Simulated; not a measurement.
A set of related cells and their Bader charge of S.

Cell A: a slab of MgO (rock salt, Fm-3m) cut along (100), 79 atoms, square cell of 8.93 Å (79.7 Å²), symmetry P4mm, 12.4 Å thick under 16 Å of vacuum, in-plane vectors held at the crystal's; planes from bottom to top: Mg9O9 × 4 | F | SF4 | F; added, foreign or displaced atoms, above the top plane: SF6 with no bond to the solid, its lowest F 3.58 Å from the nearest Mg; spin state with PBE: run without spin, k-point mesh 3×3×1.
```yaml
crystal:
  lattice:
    - [8.92731, 0.00000, 0.00000]
    - [0.00000, 8.92731, 0.00000]
    - [0.00000, 0.00000, 28.05217]
  atoms:
    - { symbol: Mg, position: [0.00000, 0.99999, 0.35894] }
    - { symbol: Mg, position: [0.16665, 0.16667, 0.28441] }
    - { symbol: Mg, position: [0.00000, 0.00002, 0.50908] }
    - { symbol: Mg, position: [0.16665, 0.16667, 0.43448] }
    - { symbol: O, position: [0.16664, 0.16667, 0.35921] }
    - { symbol: O, position: [0.00000, 0.99999, 0.28257] }
    - { symbol: O, position: [0.16678, 0.16667, 0.51089] }
    - { symbol: O, position: [0.00000, 0.00002, 0.43424] }
    - { symbol: Mg, position: [0.33330, 0.33337, 0.35893] }
    - { symbol: Mg, position: [0.50000, 0.50002, 0.28441] }
    - { symbol: Mg, position: [0.33332, 0.33334, 0.50895] }
    - { symbol: Mg, position: [0.50000, 0.50001, 0.43448] }
    - { symbol: O, position: [0.50000, 0.50003, 0.35921] }
    - { symbol: O, position: [0.33332, 0.33335, 0.28258] }
    - { symbol: O, position: [0.50000, 0.49989, 0.51089] }
    - { symbol: O, position: [0.33324, 0.33343, 0.43416] }
    - { symbol: Mg, position: [0.66668, 0.66667, 0.35894] }
    - { symbol: Mg, position: [0.83335, 0.83332, 0.28440] }
    - { symbol: Mg, position: [0.66664, 0.66667, 0.50908] }
    - { symbol: Mg, position: [0.83336, 0.83331, 0.43450] }
    - { symbol: O, position: [0.83336, 0.83330, 0.35921] }
    - { symbol: O, position: [0.66667, 0.66667, 0.28257] }
    - { symbol: O, position: [0.83330, 0.83336, 0.51087] }
    - { symbol: O, position: [0.66665, 0.66667, 0.43424] }
    - { symbol: Mg, position: [0.00000, 0.66667, 0.35893] }
    - { symbol: Mg, position: [0.16665, 0.83332, 0.28440] }
    - { symbol: Mg, position: [0.00000, 0.66667, 0.50905] }
    - { symbol: Mg, position: [0.16664, 0.83331, 0.43450] }
    - { symbol: O, position: [0.16664, 0.83330, 0.35921] }
    - { symbol: O, position: [0.00000, 0.66667, 0.28256] }
    - { symbol: O, position: [0.16670, 0.83336, 0.51087] }
    - { symbol: O, position: [0.00000, 0.66667, 0.43423] }
    - { symbol: Mg, position: [0.33330, 0.99997, 0.35893] }
    - { symbol: Mg, position: [0.50000, 0.16667, 0.28441] }
    - { symbol: Mg, position: [0.33332, 0.99999, 0.50895] }
    - { symbol: Mg, position: [0.50000, 0.16667, 0.43440] }
    - { symbol: O, position: [0.50000, 0.16667, 0.35919] }
    - { symbol: O, position: [0.33332, 0.99999, 0.28258] }
    - { symbol: O, position: [0.50000, 0.16667, 0.51024] }
    - { symbol: O, position: [0.33324, 0.99990, 0.43416] }
    - { symbol: Mg, position: [0.66670, 0.33337, 0.35893] }
    - { symbol: Mg, position: [0.83335, 0.50001, 0.28440] }
    - { symbol: Mg, position: [0.66668, 0.33334, 0.50895] }
    - { symbol: Mg, position: [0.83336, 0.50002, 0.43450] }
    - { symbol: O, position: [0.83336, 0.50003, 0.35921] }
    - { symbol: O, position: [0.66668, 0.33335, 0.28258] }
    - { symbol: O, position: [0.83330, 0.49997, 0.51087] }
    - { symbol: O, position: [0.66676, 0.33343, 0.43416] }
    - { symbol: Mg, position: [0.00000, 0.33335, 0.35894] }
    - { symbol: Mg, position: [0.16665, 0.50001, 0.28440] }
    - { symbol: Mg, position: [0.00000, 0.33331, 0.50908] }
    - { symbol: Mg, position: [0.16664, 0.50002, 0.43450] }
    - { symbol: O, position: [0.16664, 0.50003, 0.35921] }
    - { symbol: O, position: [0.00000, 0.33334, 0.28257] }
    - { symbol: O, position: [0.16670, 0.49997, 0.51087] }
    - { symbol: O, position: [0.00000, 0.33331, 0.43424] }
    - { symbol: Mg, position: [0.33332, 0.66667, 0.35894] }
    - { symbol: Mg, position: [0.50000, 0.83331, 0.28441] }
    - { symbol: Mg, position: [0.33336, 0.66667, 0.50908] }
    - { symbol: Mg, position: [0.50000, 0.83332, 0.43448] }
    - { symbol: O, position: [0.50000, 0.83330, 0.35921] }
    - { symbol: O, position: [0.33333, 0.66667, 0.28257] }
    - { symbol: O, position: [0.50000, 0.83344, 0.51089] }
    - { symbol: O, position: [0.33335, 0.66667, 0.43424] }
    - { symbol: Mg, position: [0.66670, 0.99997, 0.35893] }
    - { symbol: Mg, position: [0.83335, 0.16667, 0.28441] }
    - { symbol: Mg, position: [0.66668, 0.99999, 0.50895] }
    - { symbol: Mg, position: [0.83335, 0.16667, 0.43448] }
    - { symbol: O, position: [0.83336, 0.16667, 0.35921] }
    - { symbol: O, position: [0.66668, 0.99999, 0.28258] }
    - { symbol: O, position: [0.83322, 0.16667, 0.51089] }
    - { symbol: O, position: [0.66676, 0.99990, 0.43416] }
    - { symbol: S, position: [0.50000, 0.16667, 0.66926] }
    - { symbol: F, position: [0.50000, 0.16667, 0.72612] }
    - { symbol: F, position: [0.50000, 0.16667, 0.61230] }
    - { symbol: F, position: [0.50000, 0.98774, 0.66924] }
    - { symbol: F, position: [0.50000, 0.34560, 0.66924] }
    - { symbol: F, position: [0.67893, 0.16667, 0.66924] }
    - { symbol: F, position: [0.32107, 0.16667, 0.66924] }
```

Cell B: a slab of MgO (rock salt, Fm-3m) cut along (100), 78 atoms, square cell of 8.93 Å (79.7 Å²), symmetry P4mm, 10.6 Å thick under 17 Å of vacuum, in-plane vectors held at the crystal's; planes from bottom to top: Mg9O9 × 3 | Mg9O8F | SF4 | F, its two faces unlike (dipole correction applied); added, foreign or displaced atoms, above the top plane and within the planes: SF5 with no bond to the solid, its S 3.43 Å from the nearest Mg; F bound to 5 Mg at 2.09–2.23 Å; spin state with PBE: run without spin, k-point mesh 3×3×1.
```
CELL_PARAMETERS angstrom
      8.92731     0.00000     0.00000
      0.00000     8.92731     0.00000
      0.00000     0.00000    27.85148
ATOMIC_POSITIONS crystal
  Mg 0.00000 0.00021 0.36734
  Mg 0.16659 0.16667 0.29208
  Mg 0.00000 0.00056 0.51886
  Mg 0.16739 0.16667 0.44352
  O  0.16706 0.16667 0.36745
  O  0.00000 0.00002 0.29030
  O  0.16960 0.16667 0.51862
  O  0.00000 0.99975 0.44297
  Mg 0.33269 0.33397 0.36702
  Mg 0.50000 0.50008 0.29208
  Mg 0.32404 0.34263 0.52089
  Mg 0.50000 0.49928 0.44352
  O  0.50000 0.49961 0.36745
  O  0.33327 0.33340 0.29014
  O  0.50000 0.49706 0.51862
  O  0.33441 0.33226 0.44361
  Mg 0.66645 0.66667 0.36734
  Mg 0.83337 0.83330 0.29208
  Mg 0.66610 0.66667 0.51886
  Mg 0.83369 0.83297 0.44320
  O  0.83317 0.83350 0.36741
  O  0.66665 0.66667 0.29030
  O  0.83512 0.83155 0.51972
  O  0.66691 0.66667 0.44297
  Mg 0.00000 0.66667 0.36719
  Mg 0.16663 0.83330 0.29208
  Mg 0.00000 0.66667 0.51886
  Mg 0.16631 0.83297 0.44320
  O  0.16683 0.83350 0.36741
  O  0.00000 0.66667 0.29028
  O  0.16488 0.83155 0.51972
  O  0.00000 0.66667 0.44268
  Mg 0.33269 0.99936 0.36702
  Mg 0.50000 0.16667 0.29180
  Mg 0.32404 0.99070 0.52089
  Mg 0.50000 0.16667 0.44014
  O  0.50000 0.16667 0.36682
  O  0.33327 0.99994 0.29014
  O  0.33441 0.00108 0.44361
  Mg 0.66731 0.33397 0.36702
  Mg 0.83337 0.50004 0.29208
  Mg 0.67596 0.34263 0.52089
  Mg 0.83369 0.50036 0.44320
  O  0.83317 0.49984 0.36741
  O  0.66673 0.33340 0.29014
  O  0.83512 0.50178 0.51972
  O  0.66559 0.33226 0.44361
  Mg 0.00000 0.33312 0.36734
  Mg 0.16663 0.50004 0.29208
  Mg 0.00000 0.33277 0.51886
  Mg 0.16631 0.50036 0.44320
  O  0.16683 0.49984 0.36741
  O  0.00000 0.33331 0.29030
  O  0.16488 0.50178 0.51972
  O  0.00000 0.33358 0.44297
  Mg 0.33355 0.66667 0.36734
  Mg 0.50000 0.83325 0.29208
  Mg 0.33390 0.66667 0.51886
  Mg 0.50000 0.83405 0.44352
  O  0.50000 0.83373 0.36745
  O  0.33335 0.66667 0.29030
  O  0.50000 0.83627 0.51862
  O  0.33309 0.66667 0.44297
  Mg 0.66731 0.99936 0.36702
  Mg 0.83341 0.16667 0.29208
  Mg 0.67596 0.99070 0.52089
  Mg 0.83261 0.16667 0.44352
  O  0.83294 0.16667 0.36745
  O  0.66673 0.99994 0.29014
  O  0.83040 0.16667 0.51862
  O  0.66559 0.00108 0.44361
  S  0.50000 0.16667 0.61470
  F  0.50000 0.16667 0.67131
  F  0.50000 0.16667 0.51533
  F  0.50000 0.96744 0.61567
  F  0.50000 0.36590 0.61567
  F  0.69923 0.16667 0.61567
  F  0.30077 0.16667 0.61567
```

Computed with an electronic-structure code (plane waves, PAW), its PAW set soft_1, cutoff 420 eV. The structures are at rest with PBE+D3(BJ), within the held lattices; other levels are single points on them. Neutral cells; Fermi-Dirac smearing of at most 0.05 eV in the solids, energies taken to zero width. The lattices are those relaxed with PBE+D3(BJ), so at other levels the solids can be strained. Both cells are relaxed on a coarser mesh till forces fall under 0.03 eV/Å, A from a start prepared with the learned potential CHGNet. No structure search was made; lower ones may exist. No correction for cell size. A dispersion term ran beside these levels; it doesn't touch the electrons. Electrons of density maxima off the nuclei are shared among the atoms. Mean over the atoms, with the range where they differ; positive means electrons lost.

Give the Bader charge of S (e) at the level PBE, cell by cell.


| cell | PBE |
|---|---|
| A | 3.81 |
| B | 2.20 |

With PBE the value of A exceeds that of B by 1.61 e.

The program is a quantum-chemistry and plane-wave code.
